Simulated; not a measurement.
Start from HfB2 (space group P6/mmm, No. 191; a = 3.146 Å, c = 3.486 Å; relaxed with 0.1 eV smearing). Axes: x lies along a and z along c of the hexagonal cell.

All numbers come from an electronic-structure code, PBE, PAW, cutoff 420 eV, no spin-orbit coupling.

For the base:

| Property | Result |
|---|---|
| Shortest interatomic distance | 3.432 bohr |

Modification: uniaxial strain ε_xx = +0.50 %, all other strain components held at zero, atoms relaxed at fixed cell.

Predict the new shortest interatomic distance and stress.

The shortest interatomic distance stays 3.432 bohr; the stress (xx, yy, zz, yz, xz, xy; compression positive) amounts to (-2.9, -0.3, -0.6, 0.0, 0.0, 0.0) GPa.

Stability against distortions was not tested. All final runs are without spin polarisation.
